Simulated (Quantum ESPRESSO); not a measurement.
Troubleshooting Quantum ESPRESSO: a failed run on YCoC2 (Amm2, 4 atoms in the cell). The aim is a self-consistent single point with DFT, PBEsol, plane waves, GBRV 1.5 ultrasoft (PBESOL) pseudopotentials.

Cell that was meant: a = 3.6005 Å, b = 3.7557 Å, c = 3.7557 Å, α = 73.80°, β = 90.00°, γ = 90.00°.

Part of the input:

```fortran
 occupations = 'smearing'
 smearing = 'cold'
 degauss = 0.0073499
 mixing_beta = 0.7
/
&ELECTRONS
 conv_thr = 1e-10
/
ATOMIC_SPECIES
Y     88.9058  y_pbesol_v1.4.uspp.F.UPF
Co    58.9332  co_pbesol_v1.2.uspp.F.UPF
```

The program printed (abridged):

```
     This program is part of the open-source Quantum ESPRESSO suite
     for quantum simulation of materials; please cite

 %%%%%%%%%%%%%%%%%%%%%%%%%%%%%%%%%%%%%%%%%%%%%%%%%%%%%%%%%%%%%%%%%%%%%%%%%%%%%%
     Error in routine  read_namelists (1):
      bad line in namelist &system: " mixing_beta = 0.7" (error could be in the previous line)
 %%%%%%%%%%%%%%%%%%%%%%%%%%%%%%%%%%%%%%%%%%%%%%%%%%%%%%%%%%%%%%%%%%%%%%%%%%%%%%

     stopping ...
```

From the messages shown, name the fault and mend the input.

The fault is a keyword in the wrong namelist. Each namelist knows its own keys alone. To fix it, move mixing_beta from &SYSTEM to &ELECTRONS. The program stopped before any SCF iteration.

The sound input it was made from differs as follows (other fixes are possible):
```diff
- mixing_beta = 0.7
 /
 &ELECTRONS
  conv_thr = 1e-10
+ mixing_beta = 0.7
 /
```

With that input, the run converged in 16 iterations: free energy E − TS -5632.7098 eV; Fermi level (on the code's own zero) 13.48 eV; pressure -7.86 GPa; largest force (vector length) 0.115 eV/Å (DFT, PBEsol, plane waves, GBRV 1.5 ultrasoft (PBESOL) pseudopotentials).

On the sound input: the starting cell comes from a database of computed structures (which also holds hypothetical and non-ambient phases and stackings), without a prior relaxation at this level. Its lattice was rescaled by a random factor within 2.5 % of one. Spin polarisation is off. With a pressure of about -8 GPa the cell is away from its equilibrium volume at this level.
